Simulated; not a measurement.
**WSi2: response to strain**

Take WSi2 (space group I4/mmm, No. 139; a = 3.202 Å, c = 7.818 Å; relaxed with 0.1 eV smearing) as the base. Axes: x, y, z lie along a, b, c of the conventional cell.

Strains are applied to the cell and any free atomic positions relax.

Level of theory: PBEsol (plane waves to 420 eV, PAW, spin-orbit coupling left out).

Candidates:
(a) uniaxial strain ε_zz = −2.50 %
(b) uniaxial strain ε_zz = −3.00 %
(c) uniaxial strain ε_zz = −1.00 %
(d) uniaxial strain ε_zz = +1.50 %

Notes on the quantities. energy relative to the base: free energy F.

Problem. Order them by energy relative to the base, lowest first.

Solution. (c) uniaxial strain ε_zz = −1.00 % (+2.4 meV/atom), (d) uniaxial strain ε_zz = +1.50 % (+5.0 meV/atom), (a) uniaxial strain ε_zz = −2.50 % (+16 meV/atom), (b) uniaxial strain ε_zz = −3.00 % (+23 meV/atom)

Stability against distortions was not tested. The final runs are not spin-polarised.

The program is an electronic-structure code.
